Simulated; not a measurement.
The parent structure is Mg₃Sb₂ (space group P-3m1, No. 164; a = 4.596 Å, c = 7.272 Å).

Structures relaxed with PBE, no spin-orbit coupling.

Base:

Simulated powder pattern, Cu Kα1, λ = 1.54056 Å (kinematic, ideal powder, no thermal factors, no anomalous dispersion; the 14 strongest lines at most, above 2 %, up to 2θ = 90°):

| 2θ (°) | I/Imax (%) | hkl |
|---|---|---|
| 22.32 | 33 | (100) |
| 24.46 | 26 | (002) |
| 25.49 | 100 | (011) |
| 33.35 | 52 | (012) |
| 39.17 | 53 | (110) |
| 43.69 | 38 | (103) |
| 46.72 | 27 | (112) |
| 47.32 | 19 | (201) |
| 52.37 | 14 | (202) |
| 60.11 | 14 | (023) |
| 63.05 | 16 | (121) |
| 67.30 | 13 | (122) |
| 70.98 | 8.7 | (300) |
| 74.12 | 15 | (213) |

It is then changed as follows: cell and atoms relaxed at a pressure of 18 GPa.

After the change:

Simulated powder pattern, Cu Kα1, λ = 1.54056 Å (kinematic, ideal powder, no thermal factors, no anomalous dispersion; the 14 strongest lines at most, above 2 %, up to 2θ = 90°):

| 2θ (°) | I/Imax (%) | hkl |
|---|---|---|
| 24.23 | 35 | (100) |
| 26.82 | 23 | (002) |
| 27.75 | 100 | (011) |
| 36.45 | 60 | (012) |
| 42.63 | 53 | (110) |
| 47.94 | 32 | (103) |
| 51.09 | 23 | (112) |
| 51.63 | 18 | (201) |
| 57.31 | 16 | (202) |
| 61.21 | 10 | (014) |
| 66.07 | 12 | (023) |
| 69.12 | 15 | (121) |
| 73.99 | 14 | (122) |
| 81.88 | 13 | (213) |

The indices refer to the base's conventional cell; one index is shown for lines that coincide.

Load acts through the strain it causes; cell and atoms are relaxed under it. No phonon test of stability was made. Competing high-pressure phases were not computed. The final runs are not spin-polarised.
